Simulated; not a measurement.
**TiN with two functionals, uniaxial strain ε_yy = +4.99 %**

Start from TiN in the rock salt structure (space group Fm-3m, No. 225; a = 4.2474 Å; relaxed with 0.1 eV smearing). Axes: x, y, z lie along the cube axes.

(Cell as relaxed with PBE.)

Levels (PAW, earlier PAW set): PBE (420 eV, without spin-orbit coupling); PBEsol (420 eV, scalar-relativistic without spin-orbit coupling).

Each level relaxes its own structure.

| base | PBE | PBEsol |
|---|---|---|
| volume per atom | 9.58 Å³ | 9.29 Å³ |
| lattice parameter a | 8.026 bohr | 7.945 bohr |
| band gap | zero | zero |

It is then changed as follows: uniaxial strain ε_yy = +4.99 %, all other strain components held at zero, atoms relaxed at fixed cell.

```csv
quantity,PBE,PBEsol
"stress (xx, yy, zz, yz, xz, xy; compression positive)","(-5.6, -21.3, -5.6, 0.0, 0.0, 0.0) GPa",(withheld)
energy relative to the base (free energy F),+35 meV/atom,(withheld)
shortest interatomic distance,4.013 bohr,(withheld)
```

Q: What does PBEsol give?

A: 
- stress (xx, yy, zz, yz, xz, xy; compression positive), PBEsol: (-5.7, -23.9, -5.7, 0.0, 0.0, 0.0) GPa
- energy relative to the base (free energy F), PBEsol: +38 meV/atom
- shortest interatomic distance, PBEsol: 3.973 bohr

PBE's energy relative to the base lies 2.9 meV/atom below PBEsol's; PBE's shortest interatomic distance lies 0.0406 bohr above PBEsol's (1.0 %). Neither level is exact; PBEsol is the comparison here, not a measurement.

Stability against distortions was not tested. The final runs are not spin-polarised. An odd electron count without spin: TiN.
